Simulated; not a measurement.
# GeSe in the GeS type structure (space group Pnma, No. 62; layered, stacked along the Cartesian x axis)

GeSe is taken in the orthorhombic space group Pnma (No. 62), Pearson symbol oP8. Conventional cell: a = 10.967 Å, b = 3.798 Å, c = 4.546 Å, α = β = γ = 90.00°. Ge on 4c is coordinated by 3 Se at 2.558 Å (trigonal pyramidal). Se on 4c sees 3 Ge at 2.558 Å (trigonal pyramidal). (Neighbours: up to the widest gap in distance over summed covalent radii, below 1.35, at either atom.)

Level of theory: r2SCAN+rVV10, without spin-orbit coupling. Settings: 3×9×7 k-points, 0.05 eV Fermi–Dirac smearing.

```yaml
volume_per_atom: 23.67 Å³
density: 5.32 g/cm³
band_gap: 1.03 eV, direct at Γ
hole_mass: 0.65 mₑ along a, 2.6 mₑ along b, 1.6 mₑ along c
total_energy: -4889.466 eV/atom (σ→0; compares only within this code and set-up)
```

Effective masses come from finite differences of ±0.01 Å⁻¹. Whether these cells are dynamically stable was not tested.
